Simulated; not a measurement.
Effect of x(Ca) = 0.5, 10 atoms, Amm2 on BaTiO3

Take BaTiO3 (space group P4mm, No. 99; a = 3.972 Å, c = 4.113 Å) as the base.

The other end (x = 1) is BaCaO3 (space group P4mm, No. 99; ferromagnetic; a hypothetical phase, not in the database extracts checked): 17.83 Å³/atom, gap zero; this end may not be an ambient phase.

The change: a fraction x = 0.5 of the Ti sites is given to Ca, ordered in a cell of 10 atoms (starting symmetry Amm2) and fully relaxed, which ends in the non-polar P4/mmm. The cell is hypothetical: Ca²⁺ replaces Ti⁴⁺ with no oxygen vacancies to balance the charge, which leaves holes on oxygen.

Level of theory: plane-wave PAW DFT at the r2SCAN level (unnamed code 500 eV), no spin-orbit coupling. Settings: 8×8×11 k-points, 0.05 eV Fermi–Dirac smearing, for the changed cell.

The volume per atom goes up by 1.92 Å³, from 12.98 Å³ to 14.90 Å³ and the density falls by 0.86 g/cm³ (5.97 g/cm³ → 5.11 g/cm³). The shortest interatomic distance goes up by 0.091 Å to 1.912 Å and the band gap becomes zero (base: 2.23 eV). The magnetic state changes from not spin-polarised to ferromagnetic and the largest site moment goes from zero to 0.46 μB. The mixing energy is -0.05 eV/atom (to 0.01 eV only: unlike meshes or grids) (against an end that may be hypothetical).

Final structure:

```yaml
crystal:
  lattice:
    - [5.95469, 0.00000, 0.00000]
    - [0.00000, 5.95469, 0.00000]
    - [0.00000, 0.00000, 4.20216]
  atoms:
    - { symbol: Ti, position: [0.50000, 0.50000, 0.50000] }
    - { symbol: Ca, position: [0.00000, 0.00000, 0.50000] }
    - { symbol: Ba, position: [0.50000, 0.00000, 0.00000] }
    - { symbol: Ba, position: [0.00000, 0.50000, 0.00000] }
    - { symbol: O, position: [0.27292, 0.27292, 0.50000] }
    - { symbol: O, position: [0.72708, 0.72708, 0.50000] }
    - { symbol: O, position: [0.72708, 0.27292, 0.50000] }
    - { symbol: O, position: [0.27292, 0.72708, 0.50000] }
    - { symbol: O, position: [0.50000, 0.50000, 0.00000] }
    - { symbol: O, position: [0.00000, 0.00000, 0.00000] }
```

Cost of the whole job for the changed cell (relaxation, final SCF and bands): very roughly 40 core-minutes.

The magnetic state is the one reached from the starting moments; the real material's order can differ, and small cells can't hold many antiferromagnetic ones. Each cell is one ordered arrangement of few atoms, which overstates ordering effects compared with a random alloy. No phonon test of stability was made. No Hubbard U is applied, and correlation can decide whether such a compound is a metal. Spin-polarised in the final run: Ba2CaTiO6 and BaCaO3; the other runs are not.
